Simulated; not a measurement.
H2 on the (10-10) surface of alpha quartz (every outer O closed by H; a constructed slab, bottom: O), one in a cell of 28 Å², energies for each. Energies are against H2(g), without zero-point or thermal terms; each row is named by its start.

Host crystal: alpha quartz, with a band gap (PBE, scalar-relativistic without spin-orbit coupling).

These are PBE with D3(BJ) dispersion (plane waves to 420 eV, PAW) values and carry that method's errors.

Slab: 29 atoms counting the H2, 12.2 Å thick at the start with caps and adatoms under the adsorbate (thin: gaps and levels are the slab's own); k 4x4x1, smearing 0.01 eV, dipole-corrected; 13 atoms held, the rest relaxed; each run with such symmetry as its start has; no spin, no spin-orbit, no U.

A negative adsorption energy means that the adsorbate is more stable on the surface than in its reference. Starts that drift may end in the same place. Heights count from the host atoms within 0.3 Å of the top one (here a hydroxyl H). Height, nearest host atom and drift are those of one H atom of the molecule, which ends tilted: the upper H in the first two rows, the lower H in the third.

```csv
starting site,E_ads (eV),height (Å),nearest host atom (Å),bonded to,change of the vacuum step (eV),lateral drift (Å)
top H,-0.12,1.27,H 2.02,none within bonding distance,0.04,1.8
over H at depth 0.9 Å,-0.12,0.97,H 2.36,none within bonding distance,-0.03,2.5
over O at depth 0.9 Å,-0.07,1.35,H 2.34,none within bonding distance,-0.20,1.2
```
